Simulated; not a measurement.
**BN: pressure series**

Take BN (space group P6_3/mmc, No. 194; a = 2.5005 Å, c = 6.4117 Å; layered, stacked along the Cartesian z axis) as the base.

Cell and atoms are relaxed at each pressure.

Calculations: unnamed code, PBEsol-D3(BJ), PAW, cutoff 420 eV, no spin-orbit coupling.

```
case              width of the top valence band  volume per atom  band gap
----------------  -----------------------------  ---------------  --------
base                                    3.30 eV          8.68 Å³   4.08 eV
pressure −1 GPa                         3.27 eV          9.02 Å³   4.16 eV
pressure 0.7 GPa                        3.53 eV          8.51 Å³   4.05 eV
pressure 1.5 GPa                        3.54 eV          8.35 Å³   4.01 eV
pressure 3 GPa                          3.55 eV          8.11 Å³   3.98 eV
pressure 7.5 GPa                        3.50 eV          7.62 Å³   3.91 eV
pressure 10 GPa                         3.56 eV          7.43 Å³   3.86 eV
```

Load acts through the strain it causes; cell and atoms are relaxed under it. No phonon test of stability was made. No other phases were tried under pressure.
